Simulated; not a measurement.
# A computed series for Mg: response to strain

Take Mg in the hcp (Mg type) structure (space group P6_3/mmc, No. 194; a = 3.195 Å, c = 5.197 Å; relaxed with 0.1 eV smearing) as the base. Axes: x lies along a and z along c of the hexagonal cell.

Strains are applied to the cell and any free atomic positions relax.

Calculations: PBE (plane waves to 420 eV, PAW, no SOC).

Notes on the quantities. energy relative to the base: free energy F; pressure: mean of the normal stresses, compression positive.

| variant | energy relative to the base | volume per atom | pressure |
|---|---|---|---|
| base | 0 meV/atom | 22.97 Å³ | 0.0 GPa |
| uniaxial strain ε_xx = −2.50 % | +3.1 meV/atom | 22.40 Å³ | 1.0 GPa |
| uniaxial strain ε_xx = −2.00 % | +2.0 meV/atom | 22.51 Å³ | 0.8 GPa |
| uniaxial strain ε_xx = −1.50 % | +1.1 meV/atom | 22.63 Å³ | 0.6 GPa |
| uniaxial strain ε_xx = −1.00 % | +0.5 meV/atom | 22.74 Å³ | 0.4 GPa |
| uniaxial strain ε_xx = +0.50 % | +0.1 meV/atom | 23.09 Å³ | -0.2 GPa |
| uniaxial strain ε_xx = +1.00 % | +0.5 meV/atom | 23.20 Å³ | -0.4 GPa |
| uniaxial strain ε_xx = +1.50 % | +1.0 meV/atom | 23.32 Å³ | -0.5 GPa |
| uniaxial strain ε_xx = +2.00 % | +1.7 meV/atom | 23.43 Å³ | -0.7 GPa |
| uniaxial strain ε_xx = +2.50 % | +2.7 meV/atom | 23.55 Å³ | -0.8 GPa |

Whether these cells are dynamically stable was not tested.

The program is a quantum-chemistry and plane-wave code.
